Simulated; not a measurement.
Consider this model of molten Si30N40Ag. The frame is taken from the liquid, at a set temperature of 3300 K (mean kinetic temperature of the stretch 3328 K), run with the CHGNet potential and a short-range wall. N atoms were pushed apart under 1.9 Å during the dynamics, to hinder bonds among them. The volume is set by the preparation, not predicted. It is a model cell: composition and starting density were chosen by hand, and all elements were melted together. Levels lie close to the Fermi energy in this frame, and no moments were tried. The stretch lasted under a few ps.

```xyz
71
Lattice="9.3087 0.0000 0.0000 0.0000 9.3087 0.0000 0.0000 0.0000 9.3087" Properties=species:S:1:pos:R:3 pbc="T T T"
Si     5.5209     8.6074     6.9167
Si     4.5551     8.6383     0.3559
Si     6.6716     6.6423     4.4820
Si     4.5497     4.5817     5.7349
Si     2.5338     7.7892     4.7942
Si     4.8319     5.7197     8.2138
Si     7.1012     6.7392     8.7963
Si     3.9904     1.3771     0.9115
Si     0.5423     8.8387     7.6486
Si     1.8394     1.1955     5.3085
Si     1.1458     1.1926     0.0851
Si     4.2111     4.5364     1.5091
Si     2.7336     6.4252     7.9883
Si     2.1169     3.0148     2.7714
Si     0.8537     5.1176     2.1613
Si     1.2775     4.2242     5.4504
Si     4.9952     8.8657     4.3783
Si     9.1592     2.1472     6.2413
Si     5.1011     2.6446     2.9886
Si     7.1547     3.9751     0.8018
Si     7.3466     0.8115     4.8604
Si     0.0637     7.7889     1.4451
Si     8.7462     5.5638     6.0665
Si     9.0447     1.2725     2.9471
Si     9.1195     4.2822     8.3923
Si     6.5671     2.4733     7.8997
Si     3.2981     1.9132     6.9581
Si     2.2177     3.9808     8.6590
Si     6.8975     8.4731     1.9980
Si     3.0680     7.1948     1.8394
N      1.3671     5.0792     7.8982
N      3.5792     1.8755     2.6333
N      0.4207     8.9626     9.3065
N      1.5314     4.3696     3.6723
N      0.9412     1.5169     1.9369
N      6.7409     8.3200     5.6373
N      8.3670     5.9284     4.3849
N      8.5966     4.7639     1.6460
N      4.8909     7.5278     8.3741
N      3.5179     7.6300     3.3027
N      1.8874     6.1989     5.3908
N      1.2567     6.7372     1.9444
N      8.4343     8.8779     2.4605
N      2.1640     7.9084     7.4925
N      8.8050     1.8882     4.5710
N      9.0099     3.9457     6.0899
N      4.0302     6.2318     0.7976
N      5.1395     4.1775     3.9066
N      5.7791     1.3276     4.0432
N      2.7442     1.2998     8.7951
N      0.8397     0.6925     6.4030
N      7.7838     8.3534     7.9592
N      7.9214     7.4911     0.8423
N      7.5029     3.8049     8.3330
N      5.0762     1.2125     7.3291
N      5.4325     7.3252     3.3484
N      2.4897     3.7551     0.9644
N      3.1979     5.6482     5.6300
N      5.4582     3.3387     1.3613
N      5.7856     5.8778     6.4779
N      6.1938     5.4726     9.2151
N      3.0514     8.9466     1.1977
N      0.7728     2.5535     8.4136
N      4.1012     4.0469     8.7121
N      7.6380     1.8476     6.6338
N      4.9180     3.3798     7.5635
N      8.4111     6.7953     7.3914
N      5.9830     0.3485     1.0659
N      4.1520     8.7085     5.7262
N      2.5483     3.0361     5.7367
Ag     7.2445     4.2378     3.3538
```

Calculation: PBE, scalar-relativistic without spin-orbit coupling (plane waves to 420 eV, PAW). Sampling: the zone centre alone; Fermi-Dirac width 0.1 eV; no spin polarisation, though the count of electrons is odd. One k-point is coarse where levels lie close to the Fermi energy, as here: forces can move by some tenths of an eV/Å on a denser mesh.

What static pressure (without the ions' kinetic part) does the frame have on this sampling and cutoff?

-0.39 GPa

Give the DFT forces beside those of the CHGNet potential, and the mean absolute difference of the components.


```csv
atom,Fx,Fy,Fz,Fx CHGNet,Fy CHGNet,Fz CHGNet
Si1,-1.47,1.13,0.79,-1.12,1.40,0.41
Si2,1.28,-1.43,-0.70,0.76,0.38,0.49
Si3,1.09,1.24,3.07,0.45,0.67,2.50
Si4,1.94,1.63,-0.62,2.86,1.13,-1.16
Si5,2.12,0.64,0.65,1.62,0.49,0.70
Si6,0.97,-0.04,-0.75,0.80,0.53,-0.98
Si7,4.25,4.08,-1.56,3.03,2.84,-0.95
Si8,-2.77,0.23,0.56,-1.13,-1.67,0.68
Si9,1.18,-5.17,-1.14,0.85,-3.11,-0.48
Si10,6.28,-0.10,-5.05,3.62,1.02,-2.58
Si11,0.13,0.53,3.82,0.11,-0.04,2.64
Si12,-1.64,1.71,-2.69,-1.04,0.86,-1.93
Si13,-2.56,2.16,-2.37,-1.91,0.56,-1.35
Si14,0.78,-4.47,-3.20,0.16,-2.21,-2.90
Si15,-0.74,-1.02,1.08,-0.43,-1.21,0.55
Si16,4.41,1.69,-2.21,1.69,1.24,-1.40
Si17,2.50,-0.52,-3.81,1.91,0.03,-2.98
Si18,0.59,0.70,2.13,0.65,0.53,1.40
Si19,0.76,-0.28,3.13,0.00,-0.18,2.04
Si20,-1.59,2.95,-0.60,-0.38,2.42,-0.66
Si21,-2.55,1.06,3.69,-1.58,0.95,2.61
Si22,0.68,3.59,-1.71,1.12,3.42,-1.09
Si23,-3.40,6.13,-0.70,-1.78,3.76,-0.60
Si24,-1.70,-2.27,1.00,-2.10,-1.98,1.41
Si25,1.36,-2.24,-0.73,1.40,-1.91,0.14
Si26,-3.11,-3.23,-4.42,-2.25,-2.89,-3.44
Si27,3.74,-1.74,2.80,2.43,-0.52,2.33
Si28,3.10,-6.87,0.62,1.94,-4.45,0.85
Si29,-1.56,-1.58,-1.60,-1.56,-0.29,-2.48
Si30,-2.27,2.05,-2.77,-2.11,1.48,-2.92
N31,-1.21,3.12,-0.38,-1.18,2.46,-1.27
N32,-0.35,1.86,-0.41,0.07,1.37,-0.03
N33,1.18,1.76,1.77,1.01,0.77,1.42
N34,-0.63,-1.19,-2.14,-0.56,-0.85,-1.24
N35,2.71,3.10,-1.60,2.54,2.57,-1.35
N36,0.30,2.01,-3.75,-0.23,1.89,-2.73
N37,-2.20,1.30,1.53,-2.23,1.06,0.99
N38,-0.85,-1.68,-2.70,-0.56,-1.54,-1.15
N39,2.74,3.40,-2.16,2.47,2.80,-1.70
N40,-2.03,1.43,6.57,-1.39,1.21,5.36
N41,1.21,-2.89,-0.25,3.08,-1.65,0.50
N42,2.00,-0.05,-0.46,1.77,0.01,-0.02
N43,2.85,4.75,4.64,2.56,3.25,4.43
N44,-2.65,0.49,0.22,-2.27,0.55,-0.24
N45,-1.17,-2.13,-5.33,-0.15,-1.74,-4.00
N46,1.58,-1.77,1.04,1.91,-1.11,0.45
N47,-2.17,-1.49,3.09,-1.36,-1.74,1.85
N48,-1.39,-0.75,0.99,-1.17,-0.63,1.08
N49,1.41,-2.54,0.11,0.93,-1.87,-0.05
N50,3.74,1.92,-0.86,2.70,1.45,-1.31
N51,-5.31,-1.39,5.00,-2.72,-1.31,3.09
N52,-0.42,-1.27,-2.72,1.04,-3.68,-3.48
N53,-6.05,-3.72,-0.33,-5.68,-3.44,-0.64
N54,1.36,-0.78,2.79,0.31,-0.20,1.40
N55,1.89,-2.62,0.59,1.13,-1.57,-0.13
N56,4.81,1.72,-0.12,4.94,1.11,0.28
N57,-0.98,2.04,7.53,-0.56,1.48,5.83
N58,-1.38,1.48,0.91,-2.65,1.89,0.77
N59,2.27,-1.64,0.33,1.41,-0.67,0.82
N60,-1.50,-2.09,-2.01,-2.12,-1.88,-1.19
N61,1.11,-1.20,2.63,0.46,-1.62,1.97
N62,2.68,-2.04,-1.17,1.99,-1.46,-0.74
N63,-1.56,5.30,-0.69,-1.15,3.89,-0.97
N64,0.29,0.32,-3.80,0.96,-0.30,-3.91
N65,-4.85,-1.88,0.99,-4.14,-2.23,0.56
N66,-3.02,1.61,-0.33,-2.25,1.63,0.88
N67,-0.07,-1.97,0.93,-1.27,1.15,1.88
N68,-2.44,-1.82,-0.53,-2.79,-1.39,-0.11
N69,-3.06,-1.87,1.04,-2.97,-1.46,0.78
N70,-1.19,0.64,1.58,-0.23,-1.86,0.69
Ag71,0.55,-0.06,0.77,0.33,0.40,0.38
```
(forces in eV/Å)
Mean absolute difference 0.707 eV/Å against an r.m.s. DFT component of 2.46 eV/Å.
